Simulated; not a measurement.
Start of a relaxation of ZnO-ML on ZnO-ML (facing Zn atop Zn, which symmetry holds and which is mostly a maximum against sliding; ZnO-ML a predicted or substrate-bound sheet, here free):

```yaml
crystal:
  lattice:
    - [3.27111, 0.00000, 0.00000]
    - [-1.63556, 2.83287, 0.00000]
    - [0.00000, 0.00000, 21.35000]
  atoms:
    - { symbol: Zn, position: [0.33333, 0.66667, 0.42155] }
    - { symbol: O, position: [0.66667, 0.33333, 0.42155] }
    - { symbol: Zn, position: [0.33333, 0.66667, 0.57845] }
    - { symbol: O, position: [0.00000, 0.00000, 0.57845] }
```

Level of theory: PBE+D3(BJ) (plane waves to 420 eV, PAW). No spin–orbit coupling. Its k-point mesh 12×12×1, Fermi–Dirac width 0.01 eV. A dipole correction is on.

Held fixed: the whole cell; free forces relaxed under 0.012 eV/Å.

Q: What does it relax into, and how much energy is released?

A: The energy falls by 0.008 eV, and the end has space group P-3m1, which the start had and the run cannot lower; the largest move of an atom within the cell is 0.119 Å (Zn3).

```yaml
crystal:
  lattice:
    - [3.27111, 0.00000, 0.00000]
    - [-1.63556, 2.83287, 0.00000]
    - [0.00000, 0.00000, 21.35000]
  atoms:
    - { symbol: Zn, position: [0.33333, 0.66667, 0.42711] }
    - { symbol: O, position: [0.66667, 0.33333, 0.42554] }
    - { symbol: Zn, position: [0.33333, 0.66667, 0.57289] }
    - { symbol: O, position: [0.00000, 0.00000, 0.57446] }
```
